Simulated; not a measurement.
Consider FeSi (space group P2_13, No. 198; a = 4.4480 Å; non-magnetic). Axes: x, y, z lie along the cube axes.

The values are results of DFT with PBE, PAW potentials and a 420 eV plane-wave cutoff, no spin-orbit coupling, not measurements.

A first run, uniaxial strain ε_yy = −1.36 %, gives secant values C11 ≈ 400 GPa and C12 ≈ 140 GPa from its stress. A second run applies isotropic strain −0.52 %.

Q: What does linear elasticity predict for the bulk modulus −ΔP/(ΔV/V₀) in the second run, and what does the run give?

A: Linear elasticity: (C11 + 2 C12)/3 = 230 GPa. The run gives 230 GPa; any difference comes from nonlinear terms at these strains and numerical noise.

No phonon test of stability was made. Starting moments died away, wholly or in part, for the base; another magnetic solution may exist. The final runs are not spin-polarised.
